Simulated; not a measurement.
Abridged output:

```
Relaxation: its limit of steps is 30 (relax.max_steps)
Pseudopotential: Ba, paw, valence charge 10
Pseudopotential: Ti, paw, valence charge 12
Pseudopotential: O, paw, valence charge 6
Crystal: 5 atoms, lattice volume = 64.928 Å³
Basis set: ecut = 420 eV, 1309 PW (Γ), exchange–correlation on 54×54×54 points (8 copies of the dense FFT grid, shifted against one another)
Bands: 26, of which v1, the nominal top of the filled ones, is band 20 counted from 1 (19 counted from 0)
Symmetry: 48 space group operations
k-points: 84 of 1728
Functional: x = pbe(κ = 0.804, μ = 0.2195149727645171), c = pbe(β = 0.06672455060314922)
SCF iter   1: F=—  HF=-10157.996357 eV  |F-HF|=—  |Δ(HF+E_count)|=         —  Δρ=6.49e-3  dr2=2.16e-2  ethr=1.77e-3  ⟨swp⟩=6.7  Hψ=11106  notcnv=0
SCF iter   2: F=—  HF=-10157.992708 eV  |F-HF|=—  |Δ(HF+E_count)|=   3.65e-3  Δρ=2.36e-3  dr2=3.70e-3  ethr=5.37e-5  ⟨swp⟩=2.8  Hψ=4385  notcnv=0  defer=113
SCF 1 converged in 8 iterations: F = -10157.991587 eV  dr2 = 2.70e-10
relax step   1: F+E_penalty+E_count = -10157.99158701 eV  Δ(F+E_penalty+E_count) = +0.000e0 eV  max|allowed force component| = 5.654e-29 eV/Å  Δτ_max = 0.0000 Å  (8 SCF iters, accepted)
SCF converged after 8 iterations
Free energy (F): -10157.991587 eV
Internal energy: -10157.988947 eV  (E = F + TS)
E sigma→0 (E₀):  -10157.990267 eV
Entropy (-TS):   -0.002640 eV (-0.528 meV/atom)
Fermi energy:    12.301404 eV
--- Forces (eV/Å), atoms counted from 1 ---
  atom   1  Ba    -0.00000000     0.00000000     0.00000000
  atom   2  Ti     0.00000000    -0.00000000     0.00000000
  atom   3  O      0.00000000    -0.00000000    -0.00000000
  atom   4  O      0.00000000     0.00000000     0.00000000
  atom   5  O      0.00000000    -0.00000000    -0.00000000
--- Stress (GPa, compression-positive) ---
       -1.615847       0.000000       0.000000
        0.000000      -1.615847       0.000000
        0.000000       0.000000      -1.615847
  P = ⅓ Tr σ = -1.6158 GPa (-16.158 kbar)
--- Relaxed structure (1 steps of the walk, 1 accepted, 0 SCFs on fresh bases) ---
  atoms:
    - { symbol: Ba, position: [0.0, 0.0, 0.0] }
    - { symbol: Ti, position: [0.5, 0.5, 0.5] }
    - { symbol: O, position: [0.0, 0.5, 0.5] }
    - { symbol: O, position: [0.5, 0.5, 0.0] }
    - { symbol: O, position: [0.5, 0.0, 0.5] }
```

**Question.** The cell was given 0.129856 extra electrons, with its lattice held fixed. What was computed, and what are the main results?

**Answer.** Electron-doped cubic BaTiO₃ (0.13 extra electrons per cell; space group Pm-3m, No. 221), 5 atoms in the cell, with PBE, PAW, 420 eV (no spin-orbit coupling). The last SCF converged to F = -10157.991587 eV, or -2031.5983 eV per atom. The total energy compares only with runs of the same code, potentials and settings.

The added electrons are balanced by a uniform compensating background; total energy and stress of such cells depend on the potential's zero and are not compared. No symmetry-breaking start was tried, so stability is untested. No spin polarisation for BaTiO3.

Keys are those of the program.
